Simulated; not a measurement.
Functionals compared on H on the unreconstructed (001) (indexed on the two-atom tetragonal cell) surface of TiAl (top plane Al), one in a 2x2 cell, started at the site 'bridge Al-Al (span 2.8 Å)', in the program (plane waves, PAW). The structure was relaxed with PBE; the other rows are single points on it, each with its references at the same level. Adsorption energies are against the clean slab and half an H2 molecule; negative means bound. Cutoff 420 eV (500 eV for r2SCAN).

Slab: 21 atoms, 7.9 Å thick at the start under the adsorbate (thin: gaps and levels are the slab's own); k 5x5x1, smearing 0.1 eV, dipole-corrected; 8 atoms held, the rest relaxed; start symmetry kept, larger cells not searched; no spin, no spin-orbit, no U, no dispersion correction.

| functional | adsorption energy (eV) | work function of the top face (eV) | change of the work function (eV) | rough cost of the single point |
|---|---|---|---|---|
| PBE | -0.17 | 4.08 | -0.06 | – |
| RPBE | -0.09 | 3.99 | -0.06 | around 30 core-seconds (rough) |
| r2SCAN | ___ | ___ | ___ | around 70 core-seconds (rough) |

Task: What belongs in the gaps?

Result: 
- r2SCAN, adsorption energy (eV): -0.20
- r2SCAN, work function of the top face (eV): 4.07
- r2SCAN, change of the work function (eV): -0.07

The program is a quantum-chemistry and plane-wave code.
